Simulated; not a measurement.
Take AgCl in the rock salt structure (space group Fm-3m, No. 225; a = 5.611 Å) as the base. Axes: x, y, z lie along the cube axes.

The values are results of PBE, PAW, 420 eV (without spin-orbit coupling), not measurements.

Strains are applied to the cell and any free atomic positions relax; under biaxial strain the out-of-plane vector relaxes too.

One change was made to it. Results:

The band gap falls by 0.03 eV (0.92 eV → 0.89 eV); the energy goes up by 1.2 meV/atom.

**Question.** Which of these changes matches the shifts?
(A) biaxial strain +1.67 %, plane normal [111], relaxed out of plane
(B) biaxial strain −2.50 %, plane normal [111], relaxed out of plane
(C) biaxial strain +2.50 %, plane normal [111], relaxed out of plane

**Answer.** A, biaxial strain +1.67 %, plane normal [111], relaxed out of plane. For comparison, the energy relative to the base in the other runs: biaxial strain +2.50 %, plane normal [111], relaxed out of plane gives +2.7 meV/atom; biaxial strain −2.50 %, plane normal [111], relaxed out of plane gives +2.7 meV/atom.

Whether these cells are dynamically stable was not tested.
